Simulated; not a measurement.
Step 4 of the relaxation of F on the O site in beta Ga2O3, charge +1: positions (Å) and forces (eV/Å). All values below come from PBE, PAW (plane waves to 420 eV). Γ-point k-points, no spin polarisation. The relaxation began from host sites, with small random moves. Other starts of this defect can end lower.

```
160
Lattice="12.4550 0.0000 0.0019 0.0000 12.3337 0.0000 -2.7845 0.0000 11.4200" Properties=species:S:1:pos:R:3:forces:R:3 pbc="T T T"
Ga     0.0033     0.0002     4.5142    0.0125    0.0063    0.0025
Ga     1.4982     1.6523     1.9219   -0.0680   -0.0161    0.0132
Ga     3.3247     0.0013     3.8911   -0.0141   -0.0082    0.0649
Ga     4.8247     1.5430     1.1592    0.0065    0.0098   -0.0053
Ga     6.2520     1.5411     4.5345   -0.0058    0.0247    0.0149
Ga     7.7640     0.0003     1.7838    0.0205    0.0010    0.0163
Ga     9.5246     1.5473     3.9033   -0.0003    0.0189    0.0053
Ga    11.0497     0.0011     1.1652    0.0122   -0.0093    0.0226
O     -0.9772     1.5470     4.2194   -0.0045   -0.0153    0.0108
F      1.8713    -0.0064     0.5006    0.0200    0.0219   -0.1556
O      1.3583     0.0015     3.1458    0.0096   -0.0018    0.0047
O      3.4243     1.5184     2.4525    0.0184    0.0018   -0.0167
O      2.9522     1.5353     5.0670    0.0039   -0.0149   -0.0248
O      5.8167     0.0009     1.4646   -0.0211    0.0014   -0.0012
O      5.2519     0.0005     4.2313   -0.0072    0.0043   -0.0171
O      8.1095     1.5426     0.6179   -0.0094   -0.0134   -0.0035
O      7.6117     1.5429     3.2183   -0.0034   -0.0135   -0.0128
O      9.6914     0.0007     2.4740    0.0088    0.0018   -0.0049
O      9.1889     0.0007     5.0683    0.0022    0.0013   -0.0001
O     12.0747     1.5363     1.4499    0.0201   -0.0057   -0.0305
Ga    -1.4515    -0.0003    10.0201    0.0172   -0.0063    0.0997
Ga     0.1612     1.5468     7.4750   -0.0108    0.0144   -0.0109
Ga     1.9262     0.0006     9.6136   -0.0036   -0.0087    0.0058
Ga     3.4318     1.5401     6.8711    0.0198    0.0182   -0.0304
Ga     4.8444     1.5448    10.2444    0.0067    0.0143    0.0013
Ga     6.3716     0.0006     7.4965    0.0045    0.0001   -0.0181
Ga     8.1075     1.5501     9.6221   -0.0094    0.0096   -0.0246
Ga     9.6485     0.0008     6.8582   -0.0048   -0.0037    0.0189
O     -2.3894     1.5570     9.9775    0.0000   -0.0164    0.0040
O      0.5022     0.0009     6.2980    0.0000    0.0002    0.0282
O      0.0018     0.0002     8.8863   -0.0277    0.0037    0.0329
O      2.0646     1.5384     8.1847   -0.0071   -0.0138    0.0065
O      1.5391     1.5289    10.7901    0.0092    0.0053   -0.0048
O      4.4313     0.0009     7.1592   -0.0144    0.0014    0.0216
O      3.8514     0.0003     9.9506    0.0029    0.0015   -0.0115
O      6.7242     1.5423     6.3299    0.0000   -0.0146    0.0059
O      6.2090     1.5399     8.9297   -0.0057   -0.0059    0.0060
O      8.2999     0.0004     8.1957    0.0102    0.0023    0.0100
O      7.7962    -0.0002    10.7924    0.0033    0.0080    0.0051
O     10.6592     1.5333     7.1905    0.0081   -0.0064   -0.0084
Ga    -0.0165     3.0980     4.5632   -0.0064    0.0278   -0.0074
Ga     1.5410     4.6500     1.7957   -0.0066    0.0300    0.0408
Ga     3.3143     3.1015     3.9424    0.0050    0.0548    0.0561
Ga     4.8230     4.6248     1.1785   -0.0118    0.0262    0.0034
Ga     6.2441     4.6266     4.5389   -0.0055    0.0203    0.0228
Ga     7.7649     3.0834     1.7886    0.0126    0.0212    0.0086
Ga     9.5171     4.6295     3.9207    0.0080    0.0139    0.0144
Ga    11.0532     3.0866     1.1707    0.0042    0.0134    0.0188
O     -0.9941     4.6361     4.2451   -0.0012   -0.0225   -0.0027
O      1.8752     3.0764     0.6478    0.0058   -0.0044    0.0093
O      1.3738     3.1086     3.2656    0.0049   -0.0342   -0.0210
O      3.4533     4.6200     2.4964    0.0014   -0.0222   -0.0196
O      2.9552     4.6311     5.1009    0.0025   -0.0090   -0.0019
O      5.8157     3.0800     1.4681   -0.0062   -0.0248    0.0049
O      5.2457     3.0805     4.2420    0.0028   -0.0163   -0.0224
O      8.1062     4.6254     0.6228   -0.0088   -0.0216    0.0011
O      7.6075     4.6208     3.2251    0.0052   -0.0115   -0.0136
O      9.6904     3.0799     2.4817   -0.0017   -0.0122   -0.0067
O      9.1957     3.0794     5.0892    0.0024   -0.0136   -0.0010
O     12.0539     4.6256     1.4770    0.0055   -0.0043   -0.0127
Ga    -1.3653     3.0914    10.2641    0.0109    0.0206   -0.0142
Ga     0.1395     4.6320     7.5197    0.0136    0.0272   -0.0217
Ga     1.9014     3.0831     9.6293   -0.0014    0.0430   -0.0152
Ga     3.4290     4.6277     6.8994    0.0074    0.0260   -0.0153
Ga     4.8430     4.6251    10.2476    0.0052    0.0207   -0.0058
Ga     6.3704     3.0865     7.4995   -0.0017    0.0264   -0.0239
Ga     8.1306     4.6273     9.6301   -0.0086    0.0185   -0.0163
Ga     9.6595     3.0804     6.8898   -0.0094    0.0236   -0.0090
O     -2.3771     4.6207     9.9666    0.0058   -0.0193    0.0065
O      0.4916     3.0934     6.3400   -0.0004   -0.0164   -0.0006
O     -0.0147     3.0788     8.9415   -0.0107   -0.0208    0.0087
O      2.0591     4.6259     8.2052   -0.0143   -0.0227    0.0212
O      1.5487     4.6212    10.8067   -0.0002   -0.0095   -0.0005
O      4.4273     3.0815     7.1664   -0.0079   -0.0253    0.0153
O      3.8418     3.0827     9.9529   -0.0047   -0.0148    0.0012
O      6.7184     4.6267     6.3336    0.0018   -0.0181    0.0099
O      6.2117     4.6240     8.9361    0.0066   -0.0178    0.0175
O      8.2891     3.0822     8.1986    0.0116   -0.0219    0.0226
O      7.7869     3.0829    10.8009    0.0018   -0.0135   -0.0036
O     10.6544     4.6247     7.1839   -0.0001   -0.0090    0.0066
Ga     0.0128     6.1676     4.5478    0.0103    0.0063    0.0057
Ga     1.5406     7.6854     1.7967   -0.0023   -0.0230    0.0343
Ga     3.3047     6.1678     3.9291   -0.0096    0.0042    0.0396
Ga     4.8227     7.7103     1.1776   -0.0126   -0.0224    0.0088
Ga     6.2442     7.7087     4.5392   -0.0057   -0.0190    0.0166
Ga     7.7640     6.1674     1.7910   -0.0049    0.0038    0.0034
Ga     9.5172     7.7059     3.9206    0.0114   -0.0115    0.0115
Ga    11.0487     6.1674     1.1804   -0.0072    0.0038    0.0067
O     -0.9936     7.6996     4.2459   -0.0047    0.0172   -0.0060
O      1.8924     6.1676     0.6210    0.0018   -0.0024   -0.0297
O      1.3814     6.1683     3.2312    0.0032   -0.0058   -0.0298
O      3.4536     7.7154     2.4962    0.0007    0.0174   -0.0211
O      2.9555     7.7044     5.1007    0.0024    0.0134   -0.0048
O      5.8167     6.1677     1.4735    0.0066   -0.0031    0.0002
O      5.2439     6.1677     4.2467    0.0053   -0.0021   -0.0134
O      8.1057     7.7093     0.6225   -0.0070    0.0167    0.0002
O      7.6072     7.7144     3.2247    0.0061    0.0083   -0.0080
O      9.6801     6.1679     2.4891    0.0016   -0.0036   -0.0131
O      9.1702     6.1680     5.0932    0.0047   -0.0024   -0.0019
O     12.0538     7.7096     1.4769    0.0029   -0.0019   -0.0127
Ga    -1.3870     6.1669    10.2463    0.0118    0.0029   -0.0051
Ga     0.1394     7.7034     7.5198    0.0166   -0.0221   -0.0250
Ga     1.9016     6.1670     9.6418    0.0107    0.0056   -0.0230
Ga     3.4294     7.7074     6.8991    0.0033   -0.0179   -0.0166
Ga     4.8426     7.7091    10.2471    0.0067   -0.0184   -0.0020
Ga     6.3733     6.1675     7.5084   -0.0189    0.0011   -0.0283
Ga     8.1307     7.7072     9.6302   -0.0095   -0.0155   -0.0158
Ga     9.6559     6.1677     6.8860   -0.0083   -0.0005   -0.0102
O     -2.3772     7.7130     9.9667    0.0043    0.0204    0.0048
O      0.4895     6.1677     6.3407   -0.0078   -0.0024    0.0069
O     -0.0166     6.1676     8.9400   -0.0127   -0.0027    0.0279
O      2.0593     7.7096     8.2047   -0.0154    0.0162    0.0234
O      1.5483     7.7133    10.8061    0.0025    0.0073   -0.0018
O      4.4294     6.1676     7.1854    0.0029   -0.0031    0.0124
O      3.8427     6.1670     9.9597   -0.0006    0.0000    0.0056
O      6.7179     7.7086     6.3340    0.0036    0.0161    0.0070
O      6.2118     7.7111     8.9366    0.0059    0.0142    0.0128
O      8.2919     6.1674     8.2033    0.0062   -0.0007    0.0116
O      7.7922     6.1671    10.8042    0.0081    0.0002    0.0020
O     10.6543     7.7105     7.1843   -0.0008    0.0084    0.0054
Ga    -0.0155     9.2377     4.5623   -0.0022   -0.0357   -0.0058
Ga     1.4986    10.6841     1.9177   -0.0611    0.0093    0.0267
Ga     3.3147     9.2345     3.9414   -0.0005   -0.0589    0.0486
Ga     4.8258    10.7918     1.1590   -0.0061   -0.0092   -0.0084
Ga     6.2523    10.7939     4.5345   -0.0068   -0.0294    0.0122
Ga     7.7652     9.2510     1.7884    0.0076   -0.0226    0.0102
Ga     9.5249    10.7880     3.9030   -0.0028   -0.0225    0.0036
Ga    11.0531     9.2484     1.1704    0.0042   -0.0090    0.0227
O     -0.9774    10.7878     4.2187   -0.0033    0.0213    0.0147
O      1.8750     9.2577     0.6471    0.0039   -0.0031    0.0050
O      1.3744     9.2281     3.2643    0.0008    0.0308   -0.0169
O      3.4245    10.8164     2.4511    0.0179    0.0054   -0.0053
O      2.9526    10.8005     5.0657    0.0017    0.0169   -0.0165
O      5.8154     9.2548     1.4688    0.0031    0.0189    0.0022
O      5.2459     9.2546     4.2411    0.0075    0.0203   -0.0160
O      8.1092    10.7917     0.6177   -0.0093    0.0175   -0.0044
O      7.6120    10.7923     3.2179   -0.0048    0.0145   -0.0103
O      9.6904     9.2542     2.4815   -0.0030    0.0176   -0.0063
O      9.1958     9.2560     5.0887    0.0004    0.0130    0.0039
O     12.0735    10.7989     1.4512    0.0213    0.0067   -0.0353
Ga    -1.3654     9.2424    10.2636    0.0119   -0.0207   -0.0148
Ga     0.1611    10.7887     7.4748   -0.0089   -0.0204   -0.0102
Ga     1.9015     9.2515     9.6282   -0.0020   -0.0409   -0.0108
Ga     3.4317    10.7957     6.8699    0.0185   -0.0248   -0.0250
Ga     4.8443    10.7894    10.2442    0.0031   -0.0162    0.0016
Ga     6.3705     9.2488     7.4997   -0.0076   -0.0288   -0.0242
Ga     8.1069    10.7842     9.6218   -0.0006   -0.0144   -0.0238
Ga     9.6596     9.2547     6.8893   -0.0105   -0.0210   -0.0072
O     -2.3896    10.7764     9.9759   -0.0049    0.0178    0.0037
O      0.4912     9.2422     6.3397    0.0005    0.0149   -0.0034
O     -0.0145     9.2563     8.9412   -0.0138    0.0179    0.0085
O      2.0649    10.7964     8.1840   -0.0079    0.0184    0.0061
O      1.5400    10.8052    10.7898    0.0119    0.0005   -0.0089
O      4.4268     9.2541     7.1662   -0.0025    0.0248    0.0148
O      3.8415     9.2515     9.9533   -0.0012    0.0158   -0.0007
O      6.7242    10.7925     6.3299    0.0008    0.0179    0.0040
O      6.2085    10.7945     8.9291   -0.0031    0.0087    0.0093
O      8.2893     9.2527     8.1985    0.0096    0.0200    0.0205
O      7.7866     9.2519    10.8009    0.0017    0.0090   -0.0077
O     10.6591    10.8017     7.1899    0.0086    0.0108   -0.0095
```

The cell's energy here lies 0.005 eV above the relaxed end, reached after 7 steps.
